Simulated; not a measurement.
Cost and result by functional for the surface energy of the (101) surface of rutile IrO2 in its 1x1 cell (cut with top plane 2 O, bottom plane 2 O), outermost plane spacing 0.80 Å in the ideal cut, in the program (plane waves, PAW). Single points on the PBE structure, on one kind of machine; costs are rough ratios of the slab run's core time (references not counted) to the cheapest single point. r2SCAN's cost holds its higher cutoff (500 against 420 eV). Differences are taken against r2SCAN for comparison alone: no measured value is at hand, so the table doesn't rank accuracy.

Slab: 30 atoms, Ir10O20, 12.0 Å thick at the start; k 8x7x1, smearing 0.1 eV, dipole-corrected; all atoms relaxed; start symmetry kept, larger cells not searched; no spin, no spin-orbit, no U. These notes are the PBE run's.

| functional | relative cost | surface energy (J/m²) | less r2SCAN (J/m²) |
|---|---|---|---|
| RPBE | 1 | 1.35 | -0.64 |
| LDA | 1 | 2.20 | 0.21 |
| PBEsol | 1 | 1.92 | -0.07 |
| r2SCAN | 4 | 2.00 | 0.00 |
| PBE (the relaxed run's value) | – | 1.63 | -0.37 |

The values span 0.85 J/m², while the single points' costs differ by a factor of roughly 4. Differences are of unrounded values.

The program is a quantum-chemistry and plane-wave code.
